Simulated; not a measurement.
## KMgF3, response to strain

Consider KMgF3 in the cubic perovskite structure (space group Pm-3m, No. 221; a = 3.9913 Å). Axes: x, y, z lie along the cube axes.

Strains are applied to the cell and any free atomic positions relax; under biaxial strain the out-of-plane vector relaxes too.

Calculations: PBEsol, without spin-orbit coupling.

Notes on the quantities. in-plane stress: mean in-plane stress (compression positive); energy relative to the base: free energy F.

```json
[
 {"variant": "base", "in-plane stress": "–", "energy relative to the base": "0 meV/atom", "out-of-plane strain": "–", "smallest direct gap": "7.44 eV"},
 {"variant": "biaxial strain +1.50 %, plane normal [111], relaxed out of plane", "in-plane stress": "…", "energy relative to the base": "…", "out-of-plane strain": "-0.92 %", "smallest direct gap": "7.23 eV"},
 {"variant": "biaxial strain +2.00 %, plane normal [111], relaxed out of plane", "in-plane stress": "-2.8 GPa", "energy relative to the base": "+4.5 meV/atom", "out-of-plane strain": "…", "smallest direct gap": "7.16 eV"},
 {"variant": "biaxial strain +2.50 %, plane normal [111], relaxed out of plane", "in-plane stress": "-3.4 GPa", "energy relative to the base": "+7.0 meV/atom", "out-of-plane strain": "-1.50 %", "smallest direct gap": "7.09 eV"}
]
```

Task: Complete the table.

Result: 
- biaxial strain +1.50 %, plane normal [111], relaxed out of plane, in-plane stress: -2.1 GPa
- biaxial strain +1.50 %, plane normal [111], relaxed out of plane, energy relative to the base: +2.6 meV/atom
- biaxial strain +2.00 %, plane normal [111], relaxed out of plane, out-of-plane strain: -1.21 %

Stability against distortions was not tested.
